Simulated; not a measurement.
Candidates (primitive cells; geometry: cell and atoms relaxed with PBEsol):
A. SrTiO₃ (Pm-3m), a = b = c = 3.8911 Å, α = β = γ = 90.00°
B. RbCaH₃ (Pm-3m), a = 4.472 Å, b = 4.472 Å, c = 4.472 Å, α = 90.00°, β = 90.00°, γ = 90.00°
C. KMgH3 (Pm-3m), a = 3.976 Å, b = 3.976 Å, c = 3.976 Å, α = 90.00°, β = 90.00°, γ = 90.00°
D. Ca3PN (Pm-3m), a = b = c = 4.663 Å, α = β = γ = 90.00°

Task: Put the candidates in order of Seebeck coefficient, n-type 1e19 cm⁻³, sign included (least negative first), for the program with r2SCAN, rigid bands.

Result: C (-179 μV/K), D (-245 μV/K), B (-307 μV/K), A (-406 μV/K)

Seebeck coefficients are for the stated density at 300 K, with one relaxation time for all states and whether or not that doping can be reached. Spin-orbit coupling is left out.

Formula and space group known from diffraction (Crystallography Open Database), not checked to be the room-temperature form: Ca3PN (Pm-3m), KMgH3 (Pm-3m), RbCaH3 (Pm-3m).
